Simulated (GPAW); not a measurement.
**Short convergence ladders for a (001) slab of NaBr (cut from a parent of space group no. 225; 4 atoms in the cell)**

```yaml
crystal:
  lattice:
    - [4.20032, 0.00000, 0.00000]
    - [-4.20032, 4.20032, 0.00000]
    - [0.00000, 0.00000, 16.96999]
  atoms:
    - { symbol: Br, position: [0.00000, 0.50000, 0.58751] }
    - { symbol: Br, position: [0.00000, 0.00000, 0.41249] }
    - { symbol: Na, position: [0.00000, 0.00000, 0.58751] }
    - { symbol: Na, position: [0.00000, 0.50000, 0.41249] }
```

Base method: PBE, GPAW PAW datasets PBE (gpaw-data 1.0.1) (plane waves; GPAW).

Base settings: mode = pw; ecut = 800 eV; xc = PBE; kpts = 4 4 1; mesh shift (steps) = 0 0 0; occupations.name = fermi-dirac; occupations.width = 0.02 eV; nbands = -10; convergence.forces = 0.001 eV/Å; symmetry.symmorphic = false.

The count of work is k-points × plane waves × bands × iterations; it is no time. Core times come from one kind of shared machine, to one figure; runs under 30 s give none.

**The vacuum**

At 3.0 Å the gap is about the spacing between the slab's own layers, so the slabs join into the bulk crystal, sampled with a single k-point along the normal. That row shows no weakly interacting slabs.

Moved along: nbands, convergence.bands.

The mesh stays at the base's, so the ladder's end is converged at best in this setting alone.

Only quantities that move along the ladder and can be compared are tabulated.

```tsv
vacuum between outermost atoms (Å)	free energy less the last step's (meV/atom)	largest difference of a force vector from the last step's (eV/Å)	count of work / last	core time / last (rough)
3.0	-28.06	0.174	0.10	–
5.0	-5.91	0.028	0.24	0.2
7.0	-0.25	0.002	0.27	0.2
10.0	0.01	0.002	0.27	0.3
14.0	0.00	0.001	0.45	0.4
30.0	0.00	0.000	1.0	1
```

Smallest vacuum between outermost atoms (Å) that holds the free energy within 2 meV/atom of the last step, with all finer ones: 7.0, at 0.27 of the last step's count of work and about 0.2 of the last step's time; the step before is off by 5.9 meV/atom.

Smallest vacuum between outermost atoms (Å) that holds the forces within 0.02 eV/Å of the last step, with all finer ones: 7.0, at 0.27 of the last step's count of work and about 0.2 of the last step's time; the step before is off by 0.028 eV/Å.

**The k-point mesh**

Moved along: nbands, convergence.bands.

Only quantities that move along the ladder and can be compared are tabulated.

| kpts | free energy less the last step's (meV/atom) | largest difference of a force vector from the last step's (eV/Å) | count of work / last | core time / last (rough) |
|---|---|---|---|---|
| 2 2 1 | 65.89 | 0.059 | 0.041 | 0.06 |
| 4 4 1 | 0.76 | 0.001 | 0.096 | 0.1 |
| 5 5 1 | 0.11 | 0.001 | 0.11 | 0.1 |
| 7 7 1 | 0.00 | 0.001 | 0.26 | 0.3 |
| 15 15 1 | 0.00 | 0.000 | 1.0 | 1 |

Coarsest kpts that holds the forces within 0.005 eV/Å of the last step, with all finer ones: 4 4 1, at 0.096 of the last step's count of work and about 0.1 of the last step's time; the step before is off by 0.059 eV/Å.

Coarsest kpts that holds the free energy within 2 meV/atom of the last step, with all finer ones: 4 4 1, at 0.096 of the last step's count of work and about 0.1 of the last step's time; the step before is off by 66 meV/atom.

**The plane-wave cutoff**

Moved along: nbands, convergence.bands.

The mesh stays at the base's, so the ladder's end is converged at best in this setting alone.

Only quantities that move along the ladder and can be compared are tabulated.

```csv
ecut,free energy less the last step's (meV/atom),count of work / last,core time / last (rough)
400 eV,2.38,0.11,–
480 eV,1.71,0.14,–
560 eV,0.78,0.22,0.2
800 eV,0.18,0.35,0.3
960 eV,0.07,0.49,0.5
1600 eV,0.00,1.0,1
```

Coarsest ecut that holds the free energy within 2 meV/atom of the last step, with all finer ones: 480 eV, at 0.14 of the last step's count of work; the step before is off by 2.4 meV/atom.

On the base run: the starting cell has typed, rounded lattice constants, without a prior relaxation at this level. The slab is cut from that crystal, and its faces are unrelaxed. Its lattice was rescaled by up to half a per cent. Spin polarisation is off, which suits this closed-shell ionic slab.
